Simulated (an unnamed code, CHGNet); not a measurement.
# AlN (zinc blende, the less common polytype), {100} plane, cut in the gap of 1.10 Å between Al and N layers, slip along 1/2<110> (one of the two unlike <110> directions of this polar plane)

One fault in a tilted periodic cell of 16 layers (17.612 Å high, held); atoms relax along the normal alone, which with the held height raises the peaks somewhat. Slip vector 3.113 Å long. Levels: PBE (unnamed code, plane waves, PAW) and the machine-learned potential CHGNet 0.3.0.

No spin-orbit coupling.

```csv
fraction of slip,CHGNet γ (mJ/m²),PBE γ (mJ/m²)
0.000,0,0
0.083,184,277
0.167,747,1080
0.250,1660,2280
0.333,2690,3600
0.417,3490,(withheld)
0.500,3760,(withheld)
0.583,3490,(withheld)
0.667,2690,3600
0.750,1660,2280
0.833,747,1080
0.917,184,277
```

Q: Fill in the missing entries.

A: 
- 0.417, PBE γ (mJ/m²): 4640
- 0.500, PBE γ (mJ/m²): 5040
- 0.583, PBE γ (mJ/m²): 4640

At the PBE peak CHGNet gives 75 % of the PBE energy.
